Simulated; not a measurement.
## KNbO3, response to strain

Consider KNbO3 (space group P4mm, No. 99; a = 3.975 Å, c = 4.108 Å). Axes: x, y, z lie along a, b, c of the conventional cell.

Strains are applied to the cell and any free atomic positions relax; under stress the whole cell relaxes.

All numbers come from plane-wave PAW DFT at the r2SCAN level (unnamed code 500 eV), no spin-orbit coupling.

Notes on the quantities. pressure: mean of the normal stresses, compression positive; energy relative to the base: free energy F.

| variant | band gap | pressure | energy relative to the base |
|---|---|---|---|
| base | 2.00 eV | 0.0 kbar | 0 meV/atom |
| isotropic strain −0.28 % | 2.02 eV | ___ | +0.4 meV/atom |
| isotropic strain +0.38 % | 1.98 eV | ___ | +0.8 meV/atom |
| isotropic strain +5.01 % | 1.70 eV | -149.4 kbar | ___ |
| uniaxial strain ε_yy = +0.73 % | 1.98 eV | -12.9 kbar | +0.8 meV/atom |
| uniaxial strain ε_zz = −4.47 % | 2.00 eV | 62.7 kbar | +16 meV/atom |
| tensor shear ε_xy = −1.14 % | 1.99 eV | 0.2 kbar | +2.1 meV/atom |
| uniaxial stress, 2 GPa compression along z | 1.98 eV | – | +1.2 meV/atom |

Question: Complete the table.

Answer: 
- isotropic strain −0.28 %, pressure: 13.2 kbar
- isotropic strain +0.38 %, pressure: -16.9 kbar
- isotropic strain +5.01 %, energy relative to the base: +112 meV/atom

Stability under load was not tested beyond the relaxation. This is not the structure that KNbO3 has at room temperature and ambient pressure.
